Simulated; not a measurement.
# (Ge)7/(GaAs)7 zinc blende (110) superlattice on InP

A (110) superlattice of 7 layers of Ge and 7 of GaAs (Ge in the diamond structure, GaAs in zinc blende), in-plane lattice that of InP; the cell holds Ge14Ga7As7.

Level of theory: PBE (plane waves to 420 eV, PAW). Scalar-relativistic, without spin–orbit coupling; PBE gaps are too small against experiment. Its k-point mesh 7×5×1, Fermi–Dirac width 0.01 eV.

The period is 28.10 Å and the in-plane lattice vector is 4.215 Å. The strain of bulk Ge held on this lattice, in plane and along the normal is +3.46 and +3.37 %, then -1.22 % and the strain of bulk GaAs held on this lattice, in plane and along the normal is +3.74 and +3.66 %, then -1.51 %. The PBE gap of the superlattice over the mesh and listed points off it comes out as closed, bands overlapping by at least 0.1 eV (band edges between the sampled points can widen the overlap).

```xyz
28
Lattice="4.2148 0.0000 0.0000 0.0000 5.9557 0.0000 0.0000 0.0000 28.0965" Properties=species:S:1:pos:R:3 pbc="T T T"
Ge     0.0000    -0.0037     0.0259
Ge     2.1074     1.4461    -0.0251
Ge     2.1074     2.9210     2.0094
Ge     0.0000     4.3747     2.0068
Ge     0.0000    -0.0421     4.0132
Ge     2.1074     1.4107     4.0244
Ge     2.1074     2.9350     6.0298
Ge     0.0000     4.3883     6.0298
Ge     0.0000    -0.0421     8.0464
Ge     2.1074     1.4107     8.0352
Ge     2.1074     2.9210    10.0502
Ge     0.0000     4.3747    10.0528
Ge     0.0000    -0.0037    12.0337
Ge     2.1074     1.4461    12.0847
Ga     2.1074     3.0160    14.0457
As     0.0000     4.4883    14.0834
Ga     0.0000     0.0913    16.0781
As     2.1074     1.5396    16.0825
Ga     2.1074     3.0545    18.0832
As     0.0000     4.5070    18.0726
Ga     0.0000     0.0761    20.0781
As     2.1074     1.5294    20.0781
Ga     2.1074     3.0545    22.0729
As     0.0000     4.5070    22.0836
Ga     0.0000     0.0913    24.0780
As     2.1074     1.5396    24.0736
Ga     2.1074     3.0160    26.1105
As     0.0000     4.4883    26.0727
```
